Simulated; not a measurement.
# FeSi: pressure series

The parent structure is FeSi (space group P2_13, No. 198; a = 4.4313 Å; run as a ferromagnet).

Cell and atoms are relaxed at each pressure.

Calculations: r2SCAN, PAW, 500 eV (no SOC).

```
case              magnetic state  volume per atom
----------------  --------------  ---------------
base               ferromagnetic         10.88 Å³
pressure 1.8 GPa   ferromagnetic         10.79 Å³
pressure 4.2 GPa   ferromagnetic         10.68 Å³
pressure 9 GPa     ferromagnetic         10.49 Å³
pressure 18 GPa    ferromagnetic         10.16 Å³
pressure 30 GPa    ferromagnetic          9.80 Å³
pressure 45 GPa     non-magnetic          9.32 Å³
```

Real FeSi has no magnetic order at ambient pressure and is a narrow-gap semiconductor at low temperature; the ferromagnetic state here is what r2SCAN gave from seeded moments, and it was not compared with a non-magnetic one. The volume step from 30 to 45 GPa includes the loss of the moments. Load acts through the strain it causes; cell and atoms are relaxed under it. Whether these cells are dynamically stable was not tested. No other phases were tried under pressure. Seeded moments were not kept for pressure 45 GPa.
